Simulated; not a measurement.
A user runs the unnamed code on a (001) slab of TaC (cut from a parent of space group no. 225; 12 atoms in the cell) and asks whether the run is sound. The aim is a self-consistent single point with DFT, PBE, plane waves, PAW files.

Cell that was meant: a = 3.1491 Å, b = 4.4535 Å, c = 25.1695 Å, α = 90.00°, β = 90.00°, γ = 135.00°.

Part of the input:

Unnamed-code input:
```yaml
    - { symbol: Ta, position_ang: [1.57455150, 1.57455150, 11.46780310] }
    - { symbol: Ta, position_ang: [0.00000000, 0.00000000, 18.16950968] }
    - { symbol: Ta, position_ang: [1.57455150, 1.57455150, 15.93559070] }
basis:
  ecutwfc: 210.0
kpoints:
  mp_grid:
    grid: [7, 7, 1]
```

Output (repeated stretches shortened):

```
   [... lines left out ...]
Bands: 64, of which v1, the nominal top of the filled ones, is band 51 counted from 1 (50 counted from 0)
Symmetry: 16 space group operations
Space group: P4/nmm (ITA 129), of the structure as read, at distance tolerance 6.3e-5 Å
k-points: 10 of 49
Initial density: superposition of atomic densities (neutral atoms: chi_scale 0, normalization atom)
Initial wavefunctions: pseudopotential atomic-orbital guess
Eigensolver: davidson
Functional: x = pbe(κ = 0.804, μ = 0.2195149727645171), c = pbe(β = 0.06672455060314922)
SCF iter   1: F=—  HF=-61108.168124 eV  |F-HF|=—  |Δ(HF+E_count)|=         —  Δρ=1.06e-1  dr2=5.49e1  ethr=3.10e-3  ⟨swp⟩=6.5  Hψ=2843  notcnv=0  defer=1
all-band conjugate gradients solve this SCF's bands
preconditioner: auto → LDOS
SCF iter   2: F=—  HF=-61110.602998 eV  |F-HF|=—  |Δ(HF+E_count)|=    2.43e0  Δρ=1.21e-1  dr2=1.68e2  ethr=3.10e-3  ⟨swp⟩=14.4  Hψ=4008  notcnv=0  defer=1  recentre
   [... lines left out ...]
SCF iter  10: F=—  HF=-61095.364247 eV  |F-HF|=—  |Δ(HF+E_count)|=   9.00e-4  Δρ=3.91e-5  dr2=3.39e-6  ethr=3.44e-9  ⟨swp⟩=3.3  Hψ=1465  notcnv=0
SCF iter  11: F=—  HF=-61095.364246 eV  |F-HF|=—  |Δ(HF+E_count)|=   5.84e-7  Δρ=1.63e-5  dr2=4.70e-7  ethr=3.32e-9  ⟨swp⟩=2.1  Hψ=919  notcnv=0
SCF iter  12: F=-61095.364246 eV  HF=-61095.364246 eV  |F-HF|=2.73e-9  |Δ(HF+E_count)|=   1.09e-7  Δρ=2.59e-6  dr2=2.57e-8  ethr=9.80e-11  ⟨swp⟩=16.1  Hψ=3612  notcnv=0
SCF 1 converged in 12 iterations: F = -61095.364246 eV  dr2 = 2.57e-8
Free energy (F): -61095.364246 eV
Internal energy: -61095.114252 eV  (E = F + TS)
E sigma→0 (E₀):  -61095.239249 eV
Entropy (-TS):   -0.249994 eV (-20.833 meV/atom)
Fermi energy:    9.058206 eV
--- Forces (eV/Å), atoms counted from 1 ---
  atom   1  C      0.00000000     0.00000000    -1.32575843
  atom   2  C      0.00000000     0.00000000    -1.32226462
  atom   3  C      0.00000000     0.00000000    -0.24980225
  atom   4  C      0.00000000     0.00000000     0.24980225
  atom   5  C      0.00000000     0.00000000     1.32226462
  atom   6  C      0.00000000     0.00000000     1.32575843
  atom   7  Ta     0.00000000    -0.00000000     0.21029653
   [... lines left out ...]
  atom  12  Ta     0.00000000     0.00000000    -0.21029653
--- Stress (GPa, compression-positive) ---
       -4.798190       0.000000       0.000000
        0.000000      -4.798190       0.000000
        0.000000       0.000000      -6.006783
  P = ⅓ Tr σ = -5.2011 GPa (-52.011 kbar)
  The stress holds the Pulay correction. Without it, at fixed plane waves, as pw.x and ABINIT print it: P = -44.2525 GPa
```

### Question
Is this run sound? If not, what is wrong?

### Answer
The run is not sound. The fault is a basis or grid far too coarse for these potentials. The error of an incomplete plane-wave basis or grid does not cancel at such settings. To fix it, restore the cutoff that the potentials need and check convergence. The run converged in 12 iterations without an error; against the sound input the free energy goes up by 1.22 eV/atom and the largest force goes from 2.541 to 2.817 eV/Å.

An input that runs soundly differs in these lines (not the only fix; some lines may just follow from the change or write a value another way):
```diff
-basis:
-  ecutwfc: 210.0
```

With that input, the run converged in 11 iterations: free energy E − TS (on the zero of these files) -61109.9877 eV; Fermi level (on the code's own zero) 9.02 eV; pressure averaged over the cell with its vacuum -1.82 GPa; largest force (vector length) 2.541 eV/Å (DFT, PBE, plane waves, PAW files).

On the sound input: the starting cell comes from a database of computed structures (which also holds hypothetical and non-ambient phases and stackings), without a prior relaxation at this level. The slab is cut from that crystal, and its faces are unrelaxed. Its lattice was rescaled in the plane by a random factor within 2.5 % of one. Spin-orbit coupling is off. Spin polarisation is off. Forces in this geometry exceed 1 eV/Å.
